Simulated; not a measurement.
Migration barriers: Mg vacancy in MgS (Fm-3m), charge state -2

Defect migration in MgS (Fm-3m): Mg vacancy, charge state -2. Method: PBE, PAW (plane waves to 420 eV).

Cell of 64 host sites held at the relaxed PBE lattice; the Γ point alone; Fermi-Dirac width 0.01 eV, spin-restricted; finite-size errors left in. Energies are static. The charge state is imposed; whether it is stable for some Fermi level was not computed. Forms of the defect that were not tried may lie lower.

Barriers: single points on a 2×2×2 k-point mesh shifted by half a step at the bands' geometries.

```
Route                                                     Start site over the lowest site run (eV)  Hop (Å)  Forward barrier (eV)  Backward barrier (eV)                  Neighbours at the start                           Neighbours at the saddle                        Saddle order  Forward, on the band's own sampling (eV)
--------------------------------------------------------  ----------------------------------------  -------  --------------------  ---------------------  ---------------------------------------  -------------------------------------------------  ----------------------------------  ----------------------------------------
one Mg atom jumps into the vacancy from a nearby Mg site                                      0.00     3.54                  1.12                   1.12  2 S at 2.57, 2 S at 2.62, 2 S at 2.67 Å  2 Mg at 2.94; 2 S at 2.30, S at 2.57, S at 2.64 Å  not checked, on a symmetry element                                      1.09
```

Paths come from climbing-image nudged elastic band runs.  A band can be held on a symmetry element, so unchecked saddle points there may be too high.
